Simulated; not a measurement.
Start of a relaxation of (GaSb)6/(InAs)6 zinc blende (001) superlattice on GaSb -2.0%:

```
CELL_PARAMETERS angstrom
      4.31164     0.00000     0.00000
      0.00000     4.31164     0.00000
      0.00000     0.00000    37.57493
ATOMIC_POSITIONS crystal
  Ga 0.00000 0.00000 0.00000
  Sb 0.50000 0.00000 0.04184
  Ga 0.50000 0.50000 0.08367
  Sb 0.00000 0.50000 0.12551
  Ga 0.00000 0.00000 0.16734
  Sb 0.50000 0.00000 0.20918
  Ga 0.50000 0.50000 0.25101
  Sb 0.00000 0.50000 0.29285
  Ga 0.00000 0.00000 0.33469
  Sb 0.50000 0.00000 0.37652
  Ga 0.50000 0.50000 0.41836
  Sb 0.00000 0.50000 0.46019
  In 0.00000 0.00000 0.50186
  As 0.50000 0.00000 0.54336
  In 0.50000 0.50000 0.58486
  As 0.00000 0.50000 0.62635
  In 0.00000 0.00000 0.66785
  As 0.50000 0.00000 0.70935
  In 0.50000 0.50000 0.75085
  As 0.00000 0.50000 0.79234
  In 0.00000 0.00000 0.83384
  As 0.50000 0.00000 0.87534
  In 0.50000 0.50000 0.91684
  As 0.00000 0.50000 0.95833
```

Calculation: PBE (plane waves to 420 eV, PAW). No spin–orbit coupling. Its k-point mesh 7×7×1, Fermi–Dirac width 0.01 eV.

Held fixed: cell quantities a, b, angles; free forces relaxed under 0.02 eV/Å.

**Question.** What does it relax into, and how much energy is released?

**Answer.** The energy falls by 0.274 eV, and the end has space group Pmm2, which the start had and the run cannot lower.

```
CELL_PARAMETERS angstrom
      4.31164     0.00000     0.00000
      0.00000     4.31164     0.00000
      0.00000     0.00000    37.77477
ATOMIC_POSITIONS crystal
  Ga 0.00000 0.00000 0.99778
  Sb 0.50000 0.00000 0.03954
  Ga 0.50000 0.50000 0.08112
  Sb 0.00000 0.50000 0.12288
  Ga 0.00000 0.00000 0.16458
  Sb 0.50000 0.00000 0.20631
  Ga 0.50000 0.50000 0.24806
  Sb 0.00000 0.50000 0.28977
  Ga 0.00000 0.00000 0.33157
  Sb 0.50000 0.00000 0.37325
  Ga 0.50000 0.50000 0.41515
  Sb 0.00000 0.50000 0.45643
  In 0.00000 0.00000 0.50443
  As 0.50000 0.00000 0.54585
  In 0.50000 0.50000 0.58762
  As 0.00000 0.50000 0.62907
  In 0.00000 0.00000 0.67071
  As 0.50000 0.00000 0.71219
  In 0.50000 0.50000 0.75378
  As 0.00000 0.50000 0.79529
  In 0.00000 0.00000 0.83685
  As 0.50000 0.00000 0.87839
  In 0.50000 0.50000 0.91988
  As 0.00000 0.50000 0.96183
```
